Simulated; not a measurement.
Cell and atoms of amorphous Ni$_{24}$Si$_{24}$:

```yaml
crystal:
  lattice:
    - [8.43603, 0.00000, 0.00000]
    - [0.00000, 8.43603, 0.00000]
    - [0.00000, 0.00000, 8.43603]
  atoms:
    - { symbol: Ni, position: [0.17978, 0.11505, 0.79497] }
    - { symbol: Ni, position: [0.57722, 0.29381, 0.75977] }
    - { symbol: Ni, position: [0.66729, 0.38641, 0.46971] }
    - { symbol: Ni, position: [0.56661, 0.84389, 0.89553] }
    - { symbol: Ni, position: [0.16018, 0.72382, 0.13189] }
    - { symbol: Ni, position: [0.88829, 0.14421, 0.87124] }
    - { symbol: Ni, position: [0.21317, 0.23779, 0.22850] }
    - { symbol: Ni, position: [0.08280, 0.97230, 0.29855] }
    - { symbol: Ni, position: [0.02496, 0.33041, 0.66520] }
    - { symbol: Ni, position: [0.75014, 0.69235, 0.38552] }
    - { symbol: Ni, position: [0.16332, 0.60257, 0.59588] }
    - { symbol: Ni, position: [0.36452, 0.25011, 0.97249] }
    - { symbol: Ni, position: [0.58132, 0.09942, 0.51926] }
    - { symbol: Ni, position: [0.38576, 0.50116, 0.24963] }
    - { symbol: Ni, position: [0.22280, 0.90533, 0.57988] }
    - { symbol: Ni, position: [0.39729, 0.55246, 0.80214] }
    - { symbol: Ni, position: [0.76899, 0.90790, 0.67235] }
    - { symbol: Ni, position: [0.93192, 0.25767, 0.36499] }
    - { symbol: Ni, position: [0.38470, 0.99666, 0.32990] }
    - { symbol: Ni, position: [0.60317, 0.19014, 0.20912] }
    - { symbol: Ni, position: [0.67260, 0.65653, 0.11041] }
    - { symbol: Ni, position: [0.93597, 0.53555, 0.02743] }
    - { symbol: Ni, position: [0.26698, 0.84142, 0.87115] }
    - { symbol: Ni, position: [0.66295, 0.62480, 0.65478] }
    - { symbol: Si, position: [0.81048, 0.43243, 0.79486] }
    - { symbol: Si, position: [0.56038, 0.42215, 0.00819] }
    - { symbol: Si, position: [0.01533, 0.90337, 0.78146] }
    - { symbol: Si, position: [0.41365, 0.27648, 0.41419] }
    - { symbol: Si, position: [0.96850, 0.81370, 0.49790] }
    - { symbol: Si, position: [0.43620, 0.03041, 0.74079] }
    - { symbol: Si, position: [0.09862, 0.48043, 0.25499] }
    - { symbol: Si, position: [0.28037, 0.74020, 0.37203] }
    - { symbol: Si, position: [0.60876, 0.90555, 0.20187] }
    - { symbol: Si, position: [0.15597, 0.15294, 0.49465] }
    - { symbol: Si, position: [0.63275, 0.10143, 0.95140] }
    - { symbol: Si, position: [0.13216, 0.60678, 0.86311] }
    - { symbol: Si, position: [0.90270, 0.79829, 0.19222] }
    - { symbol: Si, position: [0.54634, 0.83662, 0.50749] }
    - { symbol: Si, position: [0.29654, 0.33838, 0.68421] }
    - { symbol: Si, position: [0.44084, 0.55655, 0.52251] }
    - { symbol: Si, position: [0.81419, 0.17176, 0.60460] }
    - { symbol: Si, position: [0.80191, 0.71672, 0.87017] }
    - { symbol: Si, position: [0.25964, 0.00472, 0.08298] }
    - { symbol: Si, position: [0.41057, 0.67912, 0.04109] }
    - { symbol: Si, position: [0.07968, 0.29593, 0.98499] }
    - { symbol: Si, position: [0.92109, 0.51880, 0.50481] }
    - { symbol: Si, position: [0.76181, 0.42707, 0.22397] }
    - { symbol: Si, position: [0.87057, 0.09228, 0.14621] }
```

The numbers are results of PBE, scalar-relativistic without spin-orbit coupling (plane waves to 420 eV, PAW), not measurements. Neutral PBE cell, which sets pressure and energy (the geometry was relaxed on one k-point): sampling: a 2×2×2 Γ-centred mesh; Fermi-Dirac width 0.1 eV; no spin polarisation.

It comes from a melt-quench run on a machine-learned potential (CHGNet), relaxed afterwards by DFT. The hot cell started wider than the set density and was brought back towards it in steps. It is the lowest in DFT energy of 2 quenches. It is a model cell: composition and starting density were chosen by hand, and all elements were melted together. No dispersion term was used. Its density started from a set value of 5.61 and ended at 5.76 g/cm³. The quench (nominally 200 K/ps over its main leg) was far faster than any real one, so the model tends to hold more defects than a real film. One small periodic cell is one sample of the glass; other quenches scatter about these values. The volume was free in the relaxation, at fixed shape.

Q: Give the pressure, the energy against reference phases and the spacing of the highest filled and lowest empty levels.

A: 
```json
{
  "Pressure on a 2×2×2 Γ-centred mesh": "0.04 GPa",
  "Largest force and stress component on that mesh (the relaxation ran on one k-point at (1/4, 1/4, 1/4))": "0.23 eV/Å and 1.7 GPa",
  "Energy relative to MnP-type NiSi (lowest mix at this level among the phases computed, not always the ambient ones)": "0.186 eV/atom",
  "Gap on a 2×2×2 Γ-centred mesh (PBE)": "none: by band count the filled and empty bands overlap by 0.21 eV, as in a metal"
}
```

Cut-offs for bonds: Ni-Ni 3.04 Å, Ni-Si 2.86 Å, Si-Si 2.68 Å.
